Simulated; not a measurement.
Cubic perovskite KZnF3 was calculated with HSE06 (PAW).

Run with plane-wave cutoff 460 eV, 6×6×6 k mesh, Fermi–Dirac smearing 0.01 eV, scalar-relativistic PAW data made under PBE.

Properties against volume:

| V (Å³/atom) | P (GPa) | direct gap at Γ (eV) | smallest gap on the k mesh (eV) |
|---|---|---|---|
| 12.892 | 4.50 | 8.319 | 6.456 |
| 13.374 | 1.19 | 7.990 | 6.330 |
| 13.571 | 0.03 | 7.863 | 6.280 |
| 13.910 | -1.78 | 7.651 | 6.195 |
| 14.249 | -3.35 | 7.450 | 6.112 |

The fundamental gap (6.28 eV at the equilibrium volume, on the SCF mesh) lies elsewhere than Γ–Γ.

Note: the relaxation could not lower the start's symmetry, so the cell can be a saddle point above a distorted one.
